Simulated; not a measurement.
**Response to strain in SrTe**

Consider SrTe in the rock salt structure (space group Fm-3m, No. 225; a = 6.719 Å). Axes: x, y, z lie along the cube axes.

Strains are applied to the cell and any free atomic positions relax; under biaxial strain the out-of-plane vector relaxes too.

Computed with PBE (PAW; 420 eV plane waves; no spin-orbit coupling).

| biaxial strain, plane normal [001], relaxed out of plane (%) | out-of-plane strain (%) |
|---|---|
| 0 | 0.00 |
| 0.5 | -0.16 |
| 1 | ? |
| 1.5 | -0.45 |
| 2 | -0.59 |
| 2.5 | -0.74 |
| 3 | -0.88 |

Question: Fit ε⊥ = −νε + γε² (strains in %) to the rows shown and predict the withheld row.

Answer: Least squares on the printed values gives ν = 0.31 (the biaxial Poisson response) and γ = 0.005 (largest residual 0.01 %); this predicts -0.30 %, and the run gives -0.30 %, in agreement.

Stability against distortions was not tested.
